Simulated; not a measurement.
## Tl: tensor shear ε_xz = +0.29 %

The parent structure is Tl in the hcp (Mg type) structure (space group P6_3/mmc, No. 194; a = 3.4761 Å, c = 5.4715 Å; relaxed with 0.1 eV smearing). Axes: x lies along a and z along c of the hexagonal cell.

Now apply this change: a pure shear with ε_xz = ε_zx = 0.0029, atoms relaxed at fixed cell.

The values are results of PBEsol (plane waves to 420 eV, PAW, no spin-orbit coupling), not measurements. Γ-centred 19×19×11 mesh, Fermi–Dirac width 0.1 eV.

* **Volume per atom**: 28.63 Å³ (base 28.63 Å³)
* **Shortest interatomic distance**: 3.385 Å (base 3.393 Å)
* **Energy relative to the base (free energy F)**: 0.0 meV/atom
* **Pressure (mean of the normal stresses, compression positive)**: 0.0 GPa (base 0.0 GPa)
* **Band gap**: zero (base zero)
* **Stress (xx, yy, zz, yz, xz, xy; compression positive)**: (0.00, 0.00, 0.00, 0.00, -0.05, 0.00) GPa

The cells carry an imposed strain or load. Whether these cells are dynamically stable was not tested.

The program is a code for electronic structure.
